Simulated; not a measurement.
A structure of (Al,Lu)N alloy cell AlLu3N4 (wurtzite start) off equilibrium:

```yaml
crystal:
  lattice:
    - [1.83206, -9.68907, -4.82589]
    - [-1.83519, 9.69753, -4.84952]
    - [9.29744, 3.25158, 4.83888]
  atoms:
    - { symbol: Lu, position: [0.61173, 0.27372, 0.32511] }
    - { symbol: Lu, position: [0.35435, 0.40280, 0.21126] }
    - { symbol: Al, position: [0.82226, 0.87651, 0.19681] }
    - { symbol: Lu, position: [0.37244, 0.90767, 0.72595] }
    - { symbol: Lu, position: [0.60265, 0.52980, 0.57944] }
    - { symbol: Al, position: [0.08352, 0.99888, 0.57695] }
    - { symbol: Lu, position: [0.36938, 0.65239, 0.47185] }
    - { symbol: Lu, position: [0.87160, 0.15424, 0.46042] }
    - { symbol: Lu, position: [0.10250, 0.77980, 0.33430] }
    - { symbol: Al, position: [0.57922, 0.98493, 0.07906] }
    - { symbol: Lu, position: [0.35689, 0.13272, 0.95047] }
    - { symbol: Al, position: [0.59236, 0.75943, 0.85269] }
    - { symbol: Lu, position: [0.10619, 0.27413, 0.82848] }
    - { symbol: Lu, position: [0.85443, 0.38843, 0.70574] }
    - { symbol: Lu, position: [0.12504, 0.53904, 0.08638] }
    - { symbol: Lu, position: [0.85511, 0.65548, 0.95475] }
    - { symbol: Lu, position: [0.18475, 0.02999, 0.16609] }
    - { symbol: Lu, position: [0.92939, 0.13801, 0.04127] }
    - { symbol: Al, position: [0.42281, 0.63492, 0.03777] }
    - { symbol: Lu, position: [0.94721, 0.65377, 0.54866] }
    - { symbol: Al, position: [0.16344, 0.23923, 0.41160] }
    - { symbol: Lu, position: [0.69939, 0.79138, 0.41233] }
    - { symbol: Lu, position: [0.94927, 0.39704, 0.28973] }
    - { symbol: Lu, position: [0.44832, 0.90325, 0.29588] }
    - { symbol: Lu, position: [0.68057, 0.52760, 0.15727] }
    - { symbol: Al, position: [0.16953, 0.74987, 0.91642] }
    - { symbol: Lu, position: [0.93533, 0.90497, 0.78855] }
    - { symbol: Lu, position: [0.20972, 0.53927, 0.67687] }
    - { symbol: Al, position: [0.67308, 0.99981, 0.67727] }
    - { symbol: Lu, position: [0.43612, 0.15243, 0.54266] }
    - { symbol: Lu, position: [0.70491, 0.27661, 0.92173] }
    - { symbol: Lu, position: [0.42671, 0.39127, 0.77803] }
    - { symbol: N, position: [0.35867, 0.02862, 0.33163] }
    - { symbol: N, position: [0.13313, 0.18413, 0.22908] }
    - { symbol: N, position: [0.60880, 0.67708, 0.18814] }
    - { symbol: N, position: [0.13510, 0.67900, 0.73417] }
    - { symbol: N, position: [0.35895, 0.29563, 0.55916] }
    - { symbol: N, position: [0.87561, 0.79465, 0.58141] }
    - { symbol: N, position: [0.12633, 0.38781, 0.45614] }
    - { symbol: N, position: [0.62802, 0.92684, 0.48832] }
    - { symbol: N, position: [0.85980, 0.52844, 0.32895] }
    - { symbol: N, position: [0.36535, 0.77736, 0.06315] }
    - { symbol: N, position: [0.12319, 0.89170, 0.95202] }
    - { symbol: N, position: [0.39137, 0.55888, 0.85831] }
    - { symbol: N, position: [0.86846, 0.05395, 0.82019] }
    - { symbol: N, position: [0.62187, 0.13868, 0.70515] }
    - { symbol: N, position: [0.90223, 0.30984, 0.08667] }
    - { symbol: N, position: [0.61191, 0.40510, 0.94937] }
    - { symbol: N, position: [0.44159, 0.27663, 0.15746] }
    - { symbol: N, position: [0.22275, 0.43079, 0.03805] }
    - { symbol: N, position: [0.70263, 0.91234, 0.04398] }
    - { symbol: N, position: [0.19165, 0.91917, 0.54875] }
    - { symbol: N, position: [0.48009, 0.56770, 0.41469] }
    - { symbol: N, position: [0.95969, 0.02168, 0.40782] }
    - { symbol: N, position: [0.20705, 0.66605, 0.30347] }
    - { symbol: N, position: [0.68650, 0.12952, 0.26748] }
    - { symbol: N, position: [0.92840, 0.79456, 0.16437] }
    - { symbol: N, position: [0.49491, 0.04833, 0.94291] }
    - { symbol: N, position: [0.18813, 0.14133, 0.76236] }
    - { symbol: N, position: [0.48040, 0.79349, 0.69919] }
    - { symbol: N, position: [0.97944, 0.31150, 0.66335] }
    - { symbol: N, position: [0.69676, 0.40589, 0.53831] }
    - { symbol: N, position: [0.96004, 0.54468, 0.91531] }
    - { symbol: N, position: [0.69096, 0.67923, 0.79883] }
```

The numbers are results of PBE (plane waves to 420 eV, PAW), not measurements. Spin–orbit coupling is left out. Its k-point mesh 3×3×3, Fermi–Dirac width 0.01 eV.

Task: What forces act on the atoms (eV/Å, in the order given), and what is the pressure?

Result: 
```tsv
atom	Fx	Fy	Fz
Lu1	-0.033	-0.012	0.126
Lu2	0.055	0.172	-0.153
Al3	0.103	-0.092	-0.060
Lu4	0.031	0.016	0.058
Lu5	-0.161	0.138	-0.019
Al6	-0.110	-0.054	-0.055
Lu7	-0.030	-0.309	-0.140
Lu8	0.144	0.093	0.040
Lu9	-0.136	0.139	0.129
Al10	-0.165	-0.057	0.000
Lu11	-0.082	-0.113	0.007
Al12	0.062	-0.022	0.009
Lu13	-0.045	0.204	-0.143
Lu14	0.166	-0.218	-0.140
Lu15	-0.070	-0.199	0.106
Lu16	-0.008	0.026	0.154
Lu17	0.152	-0.166	0.233
Lu18	0.023	0.345	-0.135
Al19	-0.076	0.003	-0.126
Lu20	0.195	0.216	0.045
Al21	0.026	-0.094	-0.012
Lu22	0.112	-0.106	0.244
Lu23	-0.292	-0.239	0.073
Lu24	0.059	0.048	0.088
Lu25	-0.076	0.172	0.030
Al26	-0.054	-0.261	-0.060
Lu27	-0.208	-0.200	0.113
Lu28	0.182	0.050	0.175
Al29	-0.009	-0.018	-0.032
Lu30	-0.029	-0.133	0.164
Lu31	0.343	-0.048	0.018
Lu32	0.068	0.283	-0.007
N33	-0.115	0.061	-0.091
N34	-0.423	-0.141	-0.069
N35	0.187	0.038	0.029
N36	-0.400	-0.183	0.052
N37	0.296	-0.060	-0.068
N38	-0.044	0.019	0.094
N39	0.038	0.400	-0.183
N40	-0.259	-0.227	-0.078
N41	0.075	-0.085	-0.165
N42	0.183	0.057	0.190
N43	0.019	0.636	0.014
N44	-0.307	-0.178	0.104
N45	0.427	-0.149	0.028
N46	-0.031	0.471	-0.105
N47	0.061	0.038	-0.072
N48	-0.189	-0.214	-0.163
N49	-0.093	0.251	-0.100
N50	0.055	-0.143	0.131
N51	0.031	0.155	0.305
N52	0.134	-0.379	-0.063
N53	0.035	0.026	0.003
N54	0.010	0.200	0.002
N55	0.010	-0.012	-0.113
N56	0.406	0.173	-0.146
N57	0.026	-0.479	-0.133
N58	-0.282	0.241	0.002
N59	0.380	0.250	0.002
N60	-0.408	0.080	0.053
N61	0.046	0.055	-0.029
N62	0.180	0.019	-0.153
N63	-0.006	0.015	0.081
N64	-0.179	-0.498	-0.088
```

Pressure: 0.24 GPa.
